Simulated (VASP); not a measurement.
## K: transverse stress against strain

K (bcc, Im-3m, 73.599 Å³/atom and stress up to 0.01 GPa in the relaxed cell, cube axes along x, y and z) under an equal strain ε along x and y, with z held. PBE in VASP (plane waves, PAW), 480 eV, 12×12×12 Γ-centred mesh, Methfessel-Paxton smearing 0.10 eV. Stress is positive for a compressed cell.

Here s stands for strain and y for stress zz.

| strain (%) | stress zz (GPa) |
|---|---|
| -1.50 | 0.12 |
| -1.00 | 0.08 |
| -0.50 | 0.04 |
| 0.00 | 0.00 |
| 0.50 | -0.04 |
| 1.00 | -0.08 |
| 1.50 | -0.12 |
| 3.00 | ? |

Problem. Using a straight line, estimate the missing y at s = 3.00 from the other rows, showing the fit.

Solution. Means: s 0, y 0.000. About the means, the sum of products is -0.56000 and the sum of squares of s is 7.0000; the slope is their ratio. Least squares gives y = 0.000 - 0.0800·s. Residuals (row less fit): 0.000, 0.000, 0.000, 0.000, 0.000, 0.000, 0.000; standard error 0.000 (degrees of freedom: 5). The slope gives the elastic constant 2C12 = about 8.0 GPa at this one mesh and smearing, which is no converged value for K. At the withheld row, y = 0.000 - 0.0800 × 3.0 = -0.240 GPa. The calculation gives -0.21 GPa, 0.030 GPa above the prediction (9.1 % of the range of y in the table). The row lies outside the fitted rows, so this is an extrapolation. The fitted rows show no scatter at the printed digits, so rounding to 0.01 GPa limits the slope.

In a metal these values are sensitive to mesh and smearing; energies are taken to zero smearing, stresses follow the free energy. Rows are the converged runs of the series near zero and its far end, less any whose ions stayed unrelaxed beside relaxed ones; series whose fitted rows scatter by over a few per cent of the range, as at a crossing or softening among them, aren't shown in this form. Most that stay on the fit to the last digits aren't either.
